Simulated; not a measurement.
Terminations of the (110) surface of germanium, measured from the surface 'H on every dangling bond'. Atoms come from or go to: B: alpha boron, C: graphite, Cl: ½ Cl2(g), F: ½ F2(g), Ga: alpha gallium, Ge: germanium, H: ½ H2(g), P: black phosphorus, S: ⅛ S8(g), Sb: rhombohedral Sb, Si: silicon, Sn: beta tin. ΔE is the energy of forming the row's surface from that one (negative: more stable at these reservoirs); the vacuum level's shift is aligned on the shared bottom. No zero-point or thermal terms. These are constructed structures in small cells; real faces may alloy, dewet or reconstruct in larger ones, and not all known structures of the face are among them. Slabs of about 16 Å with all that they carry, Fermi-Dirac smearing of 0.025 eV. Bottom of the slabs: built like the top, H on every dangling bond, free. Relaxed from the named starts with such symmetry as they have, on meshes of like density; energies extrapolated to zero smearing; no spin-orbit coupling, no U. Spin-polarised runs, if any, are marked in brackets, and their order is one that fits the cell; the others ran without spin. Where a second, spin-polarised start was run, the lower counts. A dash marks a value that is undefined for that row (no clear gap, or no work function of a gapped slab) or was not read reliably on its mesh.

Computed with PBE (plane waves to 420 eV, PAW).

```tsv
surface	atoms added per 1x1	ΔE per 1x1 (eV)	shift of the vacuum level (eV)	work function (eV)
Sb on one of 2 atoms under the surface, H on every dangling bond [spin start, no net moment]	-1 Ge, +1 Sb	1.13	-0.60	3.21
Si on one of 2 atoms under the surface, no caps (like top atoms buckled by 0.8 Å)	-1 Ge, -2 H, +1 Si	0.99	0.24	4.57
C on one of 2 surface atoms, no caps (1 C–Ge bonds formed)	+1 C, -1 Ge, -2 H	3.56	0.28	4.60
P on one of 2 surface atoms (three bonds, no cap there), H on every dangling bond elsewhere	-1 Ge, -1 H, +1 P	___	0.37	–
Sn on one of 2 surface atoms, Cl on every dangling bond	+2 Cl, -1 Ge, -2 H, +1 Sn	___	2.00	–
B on one of 2 atoms of the third shell, Cl on every dangling bond (like top atoms buckled by 0.6 Å) [spin start, no net moment]	+1 B, +2 Cl, -1 Ge, -2 H	-1.02	1.76	6.47
no caps, top atoms held level by symmetry (not buckled) [spin, 1.1 μB a cell]	-2 H	___	0.32	4.66
F on every dangling bond	+2 F, -2 H	-5.87	2.62	–
Si on one of 2 atoms under the surface, Cl on every dangling bond (like top atoms buckled by 0.3 Å)	+2 Cl, -1 Ge, -2 H, +1 Si	-2.46	1.80	–
SH on every dangling bond	+2 S	___	0.76	–
Si on all atoms bonded under the surface atoms, H on every dangling bond	-2 Ge, +2 Si	0.10	0.02	–
Ga on one of 2 surface atoms, no caps [spin start, no net moment]	+1 Ga, -1 Ge, -2 H	0.80	0.33	4.69
```

Q: Some entries are withheld; supply them.

A: 
- P on one of 2 surface atoms (three bonds, no cap there), H on every dangling bond elsewhere, ΔE per 1x1 (eV): -0.01
- Sn on one of 2 surface atoms, Cl on every dangling bond, ΔE per 1x1 (eV): -2.31
- no caps, top atoms held level by symmetry (not buckled) [spin, 1.1 μB a cell], ΔE per 1x1 (eV): 1.37
- SH on every dangling bond, ΔE per 1x1 (eV): -1.03
